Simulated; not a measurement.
Take NbC in the rock salt structure (space group Fm-3m, No. 225; a = 4.4819 Å) as the base.

Structures relaxed with DFT with r2SCAN, PAW potentials and a 500 eV plane-wave cutoff, no SOC.

Base:

Simulated powder pattern, Co Kα, λ = 1.79026 Å (kinematic, ideal powder, no thermal factors, no anomalous dispersion; the 8 strongest lines at most, above 2 %, up to 2θ = 90°):

| 2θ (°) | I/Imax (%) | hkl |
|---|---|---|
| 40.48 | 100 | (111) |
| 47.09 | 75 | (200) |
| 68.79 | 47 | (220) |
| 82.97 | 41 | (311) |
| 87.55 | 17 | (222) |

Modification: a hydrostatic pressure of 30 GPa.

Task: Where do the lines fall after the change?

Result: 
Simulated powder pattern, Co Kα, λ = 1.79026 Å (kinematic, ideal powder, no thermal factors, no anomalous dispersion; the 8 strongest lines at most, above 2 %, up to 2θ = 90°):

```tsv
2θ (°)	d (Å)	I/Imax (%)	hkl
41.64	2.518	100	(111)
48.47	2.181	75	(200)
70.96	1.542	47	(220)
85.79	1.315	42	(311)
```

The indices refer to the base's conventional cell; one index is shown for lines that coincide.

Load acts through the strain it causes; cell and atoms are relaxed under it. Whether these cells are dynamically stable was not tested. No other phases were tried under pressure. The final runs are not spin-polarised. An odd electron count without spin: NbC.
